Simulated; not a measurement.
Rutile ZnF2, treated with dielectric-dependent PBE hybrid (PAW).

Numerical settings: plane-wave cutoff 460 eV, 6×6×8 k mesh (along the axes of the cell as run), Fermi–Dirac smearing 0.01 eV, scalar-relativistic PAW data made under PBE.

Cell (measured lattice):

```
ZnF2
1.0
    4.70400     0.00000     0.00000
    0.00000     4.70400     0.00000
    0.00000     0.00000     3.13400
Zn F
2 4
Direct
  0.00000   0.00000   0.00000
  0.50000   0.50000   0.50000
  0.30240   0.30240   0.00000
  0.80240   0.19760   0.50000
  0.19760   0.80240   0.50000
  0.69760   0.69760   0.00000
```

### Question
What does this level give for the band gap and smallest direct gap on the k points sampled?

### Answer

band gap: 8.74 eV (on the SCF k mesh) (indirect)
smallest direct gap on the k points sampled: 8.78 eV

Measured, for comparison: band gap 7.5 ± 0.5 eV (temperature not stated, midpoint of the printed range; as tabulated in Kurzydłowski et al. (2020), arXiv:1912.01850). Computed (rounded) less measured: band gap not scored (a reference that its source doubts or gives as a wide range).

Note: cell and atoms aren't relaxed at this level (largest force component 0.06 eV/Å, pressure -0.5 GPa).

Static lattice: no zero-point or thermal effects.

It cost very roughly 4 core-minutes of CPU time.
